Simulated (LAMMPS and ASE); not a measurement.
Interatomic potentials scored against PBE on 6 thermal frames of a melt or glass made from Sb (a7), 72 atoms, from CHGNet MD at 980 K and 0 GPa (started from the melt; by its diffusion the run was liquid).

Reference: DFT, PBE, plane waves, the unnamed code's soft norm-conserving pseudopotentials, run with the unnamed code at one k-point, whose own sampling error enters the misses (most for metals); rms force 0.62 eV/Å, static pressure 0.1 GPa, which carries the basis error of a finite cutoff. Potentials ran in LAMMPS and ASE. The frames were drawn by CHGNet 0.3.0, which can bias its own scores either way. The MPtrj networks were trained on PBE and PBE+U, and their training set holds relaxations of crystals, many of these compositions among them. Potentials trained on another functional, or fitted to measurement, also carry the gap between that and the reference.

- SevenNet-0: SevenNet-0, trained on MPtrj
- SevenNet-l3i5: SevenNet-l3i5, trained on MPtrj
- fitted Lennard-Jones: Lennard-Jones 12-6 pair potential, with sigma and epsilon fitted to these very forces
- CHGNet 0.3.0: CHGNet 0.3.0, trained on MPtrj (PBE and PBE+U)
- CHGNet r2SCAN: CHGNet transfer-learned on r2SCAN data

```
potential             force RMSE (eV/Å)  RMSE over rms force  force correlation  relative energy RMSE (meV/atom)  static pressure miss (GPa)
--------------------  -----------------  -------------------  -----------------  -------------------------------  --------------------------
SevenNet-l3i5                      0.18                 0.29               0.96                              4.8                        +0.4
SevenNet-0                         0.21                 0.33               0.94                              5.6                        -0.1
fitted Lennard-Jones               0.31                 0.51               0.86                               13                        +0.6
CHGNet 0.3.0                       0.32                 0.52               0.87                              8.5                        -0.3
CHGNet r2SCAN                      0.51                 0.83               0.58                              7.7                        -1.2
```
